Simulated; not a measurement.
The structure below was relaxed with Kohn–Sham DFT with the PBE-D3(BJ) functional, run with PAW and 420 eV plane waves, scalar-relativistic without spin-orbit coupling.

Space group Pmma (No. 51); a = 6.028 Å, b = 4.036 Å, c = 4.385 Å, α = β = γ = 90.00°

| atom | site | symmetry | x | y | z |
|---|---|---|---|---|---|
| Sn | 2f | mm2 | 0.2500 | 0.5000 | 0.0254 |
| Se | 2e | mm2 | 0.2500 | 0.0000 | 0.4494 |

Question: Write out a cell with all atoms.

Answer: 
```cif
data_Se2Sn2
_chemical_formula_sum 'Sn2 Se2'
_space_group_name_H-M_alt 'P 1'
_space_group_IT_number 1
_cell_length_a 6.02759
_cell_length_b 4.03584
_cell_length_c 4.38455
_cell_angle_alpha 90.000
_cell_angle_beta 90.000
_cell_angle_gamma 90.000
loop_
_space_group_symop_operation_xyz
  'x, y, z'
loop_
_atom_site_label
_atom_site_type_symbol
_atom_site_fract_x
_atom_site_fract_y
_atom_site_fract_z
_atom_site_occupancy
Sn1 Sn 0.75000 0.50000 0.97458 1
Se1 Se 0.75000 0.00000 0.55057 1
Sn2 Sn 0.25000 0.50000 0.02542 1
Se2 Se 0.25000 0.00000 0.44943 1
```
This is the conventional cell.

This is a hypothetical stacking of SnSe layers, not the stable phase: Pnma SnSe is lower in energy at the same level of theory.
